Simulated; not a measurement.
Quick settings and what they miss: CsH (Fm-3m, 2 atoms in the cell)

Self-consistent single point.

```xyz
2
Lattice="0.0000 3.1913 3.1913 3.1913 0.0000 3.1913 3.1913 3.1913 0.0000" Properties=species:S:1:pos:R:3 pbc="T T T"
Cs     0.0000     0.0000     0.0000
H      3.1913     3.1913     3.1913
```

Method of the run: PBEsol, default PAW files made with PBE (plane waves).

Base settings: basis.ecutwfc = 420 eV; kpoints.mp_grid.grid = 9 9 9; hamiltonian.xc = pbesol; hamiltonian.pseudopotentials = {kind: paw} (the program's default PAW files); scf.occupations.method = fixed.

Tight run (finer mesh or higher cutoff; not a proven limit): basis.ecutwfc: 420 eV → 590 eV; kpoints.mp_grid.grid: 9 9 9 → 13 13 13; scf.convergence.dr2_threshold: default (1e-07 eV) → 1e-09 eV. It gave top of the valence band (on the code's own zero) 3.17 eV; gap on the k-point mesh 2.23 eV; pressure -0.55 GPa.

Quick runs, as changes from the base:
- A: the base itself
- B: basis.ecutwfc: 420 eV → 295 eV; kpoints.mp_grid.grid: 9 9 9 → 4 4 4; scf.convergence.dr2_threshold: default (1e-07 eV) → 0.0001 eV
- C: basis.ecutwfc: 420 eV → 210 eV; kpoints.mp_grid.grid: 9 9 9 → 2 2 2; scf.convergence.dr2_threshold: default (1e-07 eV) → 0.0001 eV
- D: basis.ecutwfc: 420 eV → 250 eV; kpoints.mp_grid.grid: 9 9 9 → 1 1 1; scf.occupations.method: fixed → cold; scf.occupations.width: default → 0.5 eV
- E: kpoints.mp_grid.grid: 9 9 9 → 2 2 2; hamiltonian.xc: pbesol → b3lyp [B3LYP]
- F: kpoints.mp_grid.grid: 9 9 9 → 3 3 3; hamiltonian.xc: pbesol → hse06 [HSE06]

Dashes: energy of E, F, another energy zero; count of E, F, another kind of functional, whose work the count does not hold.

Gaps are read on each run's own mesh. The odd meshes (the tight run, A, D, F) leave out zone-boundary points that the even ones (B, C, E) hold, and so give too wide a gap: the negative differences of B and C show that the tight run itself misses the band edges. The gaps of E and F, on different meshes, don't rank the two functionals.

† marks runs with another functional, U, potentials or spin treatment: their distance from the tight run is not a convergence error alone.

The count of work is k-points × plane waves × bands × iterations; it is no time. 

Pressures in the table are the program's without its Pulay estimate, at a fixed set of plane waves; the tight run's value above holds the estimate.

The starting cell comes from a database of computed structures (which also holds hypothetical and non-ambient phases and stackings), without a prior relaxation at this level.

| run | energy less tight (meV/atom) | pressure less tight (GPa) | gap on the mesh less tight (eV) | count of work / tight |
|---|---|---|---|---|
| A | 0.7 | -0.02 | 0.083 | 0.25 |
| B | 15.7 | -0.34 | -0.083 | 0.033 |
| C | 161.6 | -1.12 | -0.169 | 0.0079 |
| D | 31.0 | 8.52 | 5.370 | 0.0032 |
| E† | – | 1.72 | 1.503 | – |
| F† | – | 0.56 | 2.195 | – |

Among the runs at the tight run's level, the energy misses run from 0.7 to 161.6 meV/atom.

Left out of this page: 2 runs of the series with a known weakness of the program.

Keys are those of the program.
